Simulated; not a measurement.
H interstitial in NbAs (I4_1md)

Computed with PBE, PAW (plane waves to 420 eV). Details: 72-site cell; 4×4×3 shifted k-points; start: void with 3As1Nb nearest; finite-size errors of tenths of an eV; the relaxation kept the symmetry of the starting site; relaxed from one start, so a lower configuration may exist; flagged in the runs: a host that isn't quite at rest in this cell.

Neighbours after relaxation, in Å: of the H atom: Nb 1.95, Nb 1.99, Nb 1.99.

The name describes the start; the neighbours show where the added atom ended.

| charge | moment (μB) | largest move off a lattice site (Å) |
|---|---|---|
| 0 | not spin-polarised | 0.05 |

Flagged in the runs: a host that isn't quite at rest in this cell.
